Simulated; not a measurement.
The parent structure is ZnS in the wurtzite structure (space group P6_3mc, No. 186; a = 3.845 Å, c = 6.306 Å). Axes: x lies along a and z along c of the hexagonal cell.

It is then changed as follows: compressive biaxial strain of 1.34 % in the plane normal to [001], as in epitaxy on a mismatched substrate; the out-of-plane cell vector and the atoms relax.

Levels (PAW, earlier PAW set): PBE (420 eV, no spin-orbit coupling); r2SCAN (500 eV, no spin-orbit coupling).

The geometry is relaxed with PBE.

* **PBE electron mass**: 0.15, 0.19, 0.19 mₑ (at Γ)
* **PBE lowest conduction level above the VBM at special points**: Γ 2.09 eV; L 3.45 eV; A 3.59 eV; M 3.73 eV
* **PBE pressure**: 1.35 GPa

Q: What does r2SCAN give at this geometry for the electron mass, lowest conduction level above the VBM at special points and pressure?

A: The electron mass (principal values) becomes 0.17, 0.21, 0.21 mₑ (at Γ) (PBE: 0.15, 0.19, 0.19 mₑ (at Γ)); the lowest conduction level above the VBM at special points becomes Γ 2.65 eV; L 3.86 eV; A 4.13 eV; M 4.12 eV (PBE: Γ 2.09 eV; L 3.45 eV; A 3.59 eV; M 3.73 eV); the pressure drops by 2.16 GPa (1.35 GPa → -0.81 GPa).

Single points use the geometry relaxed with PBE. Their cutoffs differ, which shifts pressures a little. The levels and masses belong to the bands next to the band gap. Effective masses come from finite differences of ±0.01 Å⁻¹. Whether these cells are dynamically stable was not tested.
